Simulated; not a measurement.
Starting geometry of a relaxation of a model of amorphous Si30N40Li, as a machine-learned potential (CHGNet) left it. It is a model cell: composition and starting density were chosen by hand, and all elements were melted together. Formal charges leave 1 electron over.

```
LiN40Si30
1.0
    9.26236     0.00000     0.00000
    0.00000     9.26236     0.00000
    0.00000     0.00000     9.26236
Si N Li
30 40 1
Direct
  0.18397   0.59436   0.31061
  0.41641   0.10469   0.11961
  0.98893   0.25251   0.49108
  0.08538   0.52401   0.59438
  0.63378   0.04713   0.88618
  0.92912   0.80564   0.58334
  0.17811   0.94958   0.76298
  0.87421   0.08459   0.66550
  0.81631   0.50907   0.49256
  0.09490   0.10180   0.02122
  0.36754   0.84420   0.27749
  0.37469   0.22875   0.83134
  0.25492   0.26526   0.26817
  0.81719   0.90744   0.11541
  0.60117   0.21762   0.60072
  0.40318   0.04177   0.52935
  0.50935   0.55054   0.84299
  0.12546   0.00079   0.39996
  0.10996   0.78594   0.04346
  0.71686   0.57784   0.18339
  0.36571   0.72516   0.56148
  0.84273   0.60438   0.96007
  0.72789   0.08408   0.36143
  0.81654   0.25746   0.07187
  0.40531   0.48725   0.09087
  0.42241   0.82825   0.96619
  0.07003   0.29412   0.81399
  0.59320   0.33761   0.30863
  0.67037   0.78530   0.40705
  0.63671   0.74520   0.72891
  0.56736   0.87449   0.84916
  0.42351   0.64347   0.98638
  0.73820   0.91698   0.28749
  0.98780   0.93502   0.71914
  0.98822   0.24919   0.98609
  0.70561   0.13230   0.73582
  0.75423   0.62272   0.36018
  0.44306   0.23222   0.26100
  0.15132   0.44117   0.74364
  0.31159   0.90200   0.63361
  0.47930   0.64174   0.68105
  0.25022   0.44960   0.21019
  0.69841   0.59428   0.82827
  0.73283   0.82073   0.58463
  0.80399   0.45156   0.06973
  0.01973   0.65242   0.96089
  0.66111   0.37409   0.49847
  0.55102   0.49029   0.20703
  0.19278   0.13463   0.83939
  0.76161   0.72954   0.08016
  0.47939   0.13040   0.94673
  0.23503   0.14863   0.12571
  0.41848   0.39819   0.91172
  0.30632   0.98860   0.37492
  0.86640   0.11403   0.47857
  0.57861   0.08011   0.47490
  0.13625   0.18939   0.40109
  0.47748   0.76210   0.40847
  0.76016   0.06494   0.01883
  0.97193   0.23749   0.67525
  0.73824   0.23380   0.24505
  0.92738   0.62164   0.61471
  0.21911   0.74337   0.20650
  0.41724   0.20053   0.65037
  0.98436   0.43001   0.44707
  0.22689   0.61069   0.49397
  0.02749   0.85704   0.43510
  0.45054   0.91827   0.13069
  0.00745   0.94164   0.08162
  0.23799   0.85587   0.91701
  0.19861   0.58931   0.87403
```

Computed with PBE, scalar-relativistic without spin-orbit coupling (plane waves to 420 eV, PAW). Sampling: the zone centre alone; Fermi-Dirac width 0.02 eV; collinear spin, started from a total moment of 1 μB (at the end a net moment of 1.0 μB). The cell is held.

Bonds are counted up to Si-Si 2.60 Å, Si-N 2.10 Å, Si-Li 2.65 Å, N-N 1.70 Å, N-Li 2.39 Å, Li-Li 2.86 Å. Two cations that share two anions don't count as bonded, nor two that share one unless they lie closer than Si-Si 2.38 Å, Si-Li 2.58 Å, Li-Li 2.78 Å.

What does the relaxation do?

The energy falls by 9 meV/atom in 8 steps, and the largest force component goes from 1.49 to 0.025 eV/Å. The calculation finished and met its thresholds. Stress components of up to 7.6 GPa stay. Mean coordination at one set of cut-offs (metal atoms count anions alone where O, N, F or Cl are present): Si 3.97 to 3.93, N 3.02 to 3.00, Li 3.00 to 2.00. A later run seeded with moments kept them.

How do the atoms move (Å, apart from the cell's own change and a common shift)?


```json
[
 {"atom": "N57", "dx": "-0.14", "dy": "-0.01", "dz": "-0.20"},
 {"atom": "Li71", "dx": "0.04", "dy": "-0.15", "dz": "0.12"},
 {"atom": "Si1", "dx": "-0.15", "dy": "0.03", "dz": "-0.05"},
 {"atom": "Si18", "dx": "-0.04", "dy": "-0.03", "dz": "-0.15"},
 {"atom": "N69", "dx": "0.03", "dy": "0.01", "dz": "0.12"},
 {"atom": "N65", "dx": "-0.06", "dy": "-0.04", "dz": "0.08"},
 {"atom": "Si13", "dx": "-0.03", "dy": "0.03", "dz": "-0.09"},
 {"atom": "N35", "dx": "-0.04", "dy": "-0.07", "dz": "-0.05"},
 {"atom": "N55", "dx": "-0.09", "dy": "-0.02", "dz": "0.02"},
 {"atom": "N32", "dx": "0.08", "dy": "0.01", "dz": "0.04"},
 {"atom": "N63", "dx": "0.08", "dy": "0.01", "dz": "-0.03"},
 {"atom": "N52", "dx": "0.03", "dy": "0.02", "dz": "-0.08"},
 {"atom": "N60", "dx": "0.03", "dy": "-0.07", "dz": "-0.03"},
 {"atom": "N56", "dx": "-0.06", "dy": "0.04", "dz": "-0.03"},
 {"atom": "Si3", "dx": "-0.06", "dy": "-0.04", "dz": "-0.03"},
 {"atom": "Si19", "dx": "0.05", "dy": "0.02", "dz": "0.04"},
 {"atom": "N41", "dx": "-0.01", "dy": "0.05", "dz": "0.04"},
 {"atom": "N43", "dx": "0.04", "dy": "-0.01", "dz": "-0.05"},
 {"atom": "Si22", "dx": "0.05", "dy": "0.01", "dz": "-0.03"},
 {"atom": "Si26", "dx": "0.05", "dy": "0.01", "dz": "0.02"},
 {"atom": "Si28", "dx": "-0.02", "dy": "0.01", "dz": "0.05"},
 {"atom": "Si23", "dx": "-0.04", "dy": "-0.03", "dz": "-0.01"},
 {"atom": "N46", "dx": "0.05", "dy": "0.02", "dz": "0.01"},
 {"atom": "N50", "dx": "0.05", "dy": "-0.02", "dz": "0.00"},
 {"atom": "N31", "dx": "0.05", "dy": "0.00", "dz": "0.02"},
 {"atom": "N38", "dx": "-0.03", "dy": "0.04", "dz": "-0.02"},
 {"atom": "Si8", "dx": "-0.02", "dy": "-0.04", "dz": "0.03"},
 {"atom": "N58", "dx": "0.01", "dy": "0.04", "dz": "0.02"},
 {"atom": "Si9", "dx": "0.00", "dy": "0.03", "dz": "0.04"},
 {"atom": "N48", "dx": "0.03", "dy": "0.01", "dz": "0.04"},
 {"atom": "N70", "dx": "0.03", "dy": "0.03", "dz": "0.02"},
 {"atom": "Si16", "dx": "-0.04", "dy": "0.00", "dz": "0.03"},
 {"atom": "N68", "dx": "0.04", "dy": "0.03", "dz": "0.01"},
 {"atom": "N67", "dx": "-0.03", "dy": "0.04", "dz": "-0.01"},
 {"atom": "Si10", "dx": "0.01", "dy": "-0.03", "dz": "-0.03"},
 {"atom": "N62", "dx": "0.01", "dy": "0.04", "dz": "0.01"},
 {"atom": "N53", "dx": "-0.03", "dy": "0.01", "dz": "-0.02"},
 {"atom": "N33", "dx": "-0.04", "dy": "-0.02", "dz": "0.00"},
 {"atom": "Si25", "dx": "0.01", "dy": "0.00", "dz": "0.04"},
 {"atom": "Si27", "dx": "-0.01", "dy": "-0.03", "dz": "-0.03"},
 {"atom": "N40", "dx": "0.02", "dy": "0.02", "dz": "0.03"},
 {"atom": "N47", "dx": "-0.02", "dy": "0.01", "dz": "0.03"},
 {"atom": "N39", "dx": "-0.04", "dy": "-0.01", "dz": "0.00"},
 {"atom": "N45", "dx": "0.00", "dy": "-0.01", "dz": "-0.04"},
 {"atom": "Si7", "dx": "0.03", "dy": "0.01", "dz": "0.01"},
 {"atom": "N59", "dx": "0.00", "dy": "-0.02", "dz": "0.03"},
 {"atom": "N64", "dx": "0.02", "dy": "-0.01", "dz": "0.02"},
 {"atom": "N37", "dx": "0.03", "dy": "0.01", "dz": "0.01"},
 {"atom": "Si6", "dx": "0.01", "dy": "0.02", "dz": "-0.02"},
 {"atom": "N49", "dx": "0.01", "dy": "0.03", "dz": "-0.02"},
 {"atom": "Si21", "dx": "-0.01", "dy": "-0.03", "dz": "-0.01"},
 {"atom": "N54", "dx": "-0.02", "dy": "0.01", "dz": "-0.02"},
 {"atom": "Si2", "dx": "0.03", "dy": "0.00", "dz": "0.01"},
 {"atom": "Si15", "dx": "0.03", "dy": "0.00", "dz": "-0.01"},
 {"atom": "N36", "dx": "0.00", "dy": "0.02", "dz": "0.02"},
 {"atom": "N61", "dx": "-0.03", "dy": "0.00", "dz": "0.00"},
 {"atom": "Si11", "dx": "0.03", "dy": "0.01", "dz": "0.00"},
 {"atom": "N44", "dx": "0.00", "dy": "0.03", "dz": "0.00"},
 {"atom": "Si14", "dx": "-0.02", "dy": "-0.01", "dz": "0.02"},
 {"atom": "Si30", "dx": "0.01", "dy": "0.02", "dz": "0.00"},
 {"atom": "Si24", "dx": "0.00", "dy": "0.01", "dz": "0.02"},
 {"atom": "Si5", "dx": "0.02", "dy": "0.01", "dz": "0.02"},
 {"atom": "N34", "dx": "0.01", "dy": "-0.02", "dz": "0.00"},
 {"atom": "N42", "dx": "0.00", "dy": "0.02", "dz": "-0.02"},
 {"atom": "Si17", "dx": "0.02", "dy": "-0.01", "dz": "0.01"},
 {"atom": "Si20", "dx": "0.02", "dy": "0.00", "dz": "0.00"},
 {"atom": "Si4", "dx": "-0.01", "dy": "-0.01", "dz": "-0.01"},
 {"atom": "N66", "dx": "-0.02", "dy": "-0.01", "dz": "0.00"},
 {"atom": "Si12", "dx": "-0.01", "dy": "-0.01", "dz": "0.01"},
 {"atom": "Si29", "dx": "0.00", "dy": "-0.01", "dz": "0.01"},
 {"atom": "N51", "dx": "0.01", "dy": "0.00", "dz": "0.00"}
]
```
